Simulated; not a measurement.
Consider a 40-atom cell of (In,Ga,Al,Sc)2O3 started in the bixbyite structure, site fractions In 0.250, Ga 0.250, Al 0.250, Sc 0.250, short-range order 0.00 in the first shell of the mixed sites (0 is random, a negative value favours unlike neighbours), space group P1 at the end. Its start:

```xyz
40
Lattice="-4.8095 4.8139 4.8216 4.8174 -4.8308 4.8465 4.8245 4.8458 -4.8386" Properties=species:S:1:pos:R:3 pbc="T T T"
Sc     4.8647     2.4961     0.2677
Sc    -0.0253     2.3274     4.4636
In     4.8216    -2.4367     4.6202
In     0.0261     7.2550     0.2858
Al     0.2677     4.8006     2.3736
In     4.5583     0.0323     2.4574
Al     4.4891     4.8754    -2.3801
Ga     0.3775    -0.0457     7.1968
Al     2.3688     0.3382     4.8746
Al     2.4646     4.6113     0.0083
Ga    -2.3536     4.5139     4.7825
Ga     7.1767     0.1888    -0.0223
In     2.3285    -2.4133     2.4643
Sc     2.5201     2.3897    -2.3801
Sc     2.3298     2.4108     2.3776
Ga    -2.3251     2.4295     2.3846
O      3.5617     1.4942     3.7585
O      1.0097     3.4991     1.2547
O      5.9120     3.2896     3.5054
O     -0.9171     1.4782     1.4118
O     -1.0756     3.3466     5.9253
O      5.6610     1.3203    -1.2502
O      1.1008     1.4318     5.9890
O      3.9336     3.4911    -1.2381
O      3.6611     3.9288     1.3699
O      1.0935     0.8755     3.4031
O      3.6622     5.7138     3.4629
O      1.0984    -0.8577     1.4109
O      6.1403    -0.9855     3.5193
O     -1.1300     5.7182     1.4507
O      6.1122     1.0959     1.3913
O     -1.1180     3.8059     3.2882
O      1.4657     3.6665     3.7957
O      3.3258     1.1910     0.9528
O      3.2921     3.7825     5.9436
O      1.5270     1.0397    -1.0829
O      3.2472     5.9264    -1.0466
O      1.5709    -1.0765     5.8586
O      1.5289     5.8685     1.0154
O      3.2638    -1.0682     3.8975
```

Levels used, each named beside its values: PBE (plane waves to 420 eV, PAW); PBE with spin-orbit coupling (plane waves to 420 eV, PAW). Geometries and values that name no level are of the first. Values not marked SOC have no spin–orbit coupling; PBE gaps are too small against experiment. Its k-point mesh 3×3×3, Fermi–Dirac width 0.01 eV.

Problem. Predict the alloy's volume, bond lengths and gap.

Solution. 
| Quantity | Value |
|---|---|
| volume per atom | 11.27 Å³ |
| O–Sc bonds | 2.125 Å on average, from 2.002 to 2.309 (24) |
| In–O bonds | 2.189 Å on average, from 2.082 to 2.288 (24) |
| Ga–O bonds | 2.044 Å on average, from 1.904 to 2.261 (23) |
| Al–O bonds | 1.957 Å on average, from 1.821 to 2.147 (22) |
| check of the structure type | not passed: over a tenth of the atoms count other neighbours than the ideal type within 1.2 times their shortest bond (scaled by covalent radii), so no mixing enthalpy is given |
| PBE gap over the mesh and listed points off it | 2.43 eV |
| PBE+SOC gap over the mesh and listed points off it | 2.43 eV |
